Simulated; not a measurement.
# Band edges of zincblende CdTe (F-43m) under hydrostatic pressure

Cell and atoms are relaxed with r2SCAN to each stress (compression positive); bands and masses by r2SCAN with spin-orbit coupling, rigid bands (plane waves, PAW).

```
CELL_PARAMETERS angstrom
      0.00000     3.27885     3.27885
      3.27885     0.00000     3.27885
      3.27885     3.27885     0.00000
ATOMIC_POSITIONS crystal
  Cd 0.00000 0.00000 0.00000
  Te 0.25000 0.25000 0.25000
```

```
stress (GPa)  ln(V/V₀) (%)  gap (eV)  mean mₑ*
------------  ------------  --------  --------
-2.00                 5.66     0.730     0.085
0                        0     0.906     0.094
2.00                 -4.47     1.048     0.101
5.00                 -9.87     1.222     0.109
10.00               -16.80     1.445     0.118
```

 Masses are conductivity masses at 300 K in electron masses, harmonic means over x, y and z.

### Question
Estimate the bulk modulus from the two loads next to zero.

### Answer
B ≈ −Δp/Δln V = 4.00 GPa/10.13 % = 39 GPa (r2SCAN), a mean over this interval.

### Question
How fast does the gap move on either side of zero load?

### Answer
Under tension, (0.730 − 0.906) eV over -2.00 GPa = 88 meV/GPa, or about -3.1 eV per unit ln V; under compression, (1.048 − 0.906) eV over 2.00 GPa = 71 meV/GPa, or about -3.2 eV per unit ln V. The two slopes part by 17 meV/GPa; gaps are resolved to about 0.01 eV, which allows 10 meV/GPa, so they differ.

Masses are those of dilute carriers in rigid bands with one relaxation time, without polarons. Third decimals of gaps are kept for the arithmetic. Every relaxation keeps the zincblende phase (space group F-43m under this load), so a transition, a distortion that breaks the symmetry or fracture can't show.
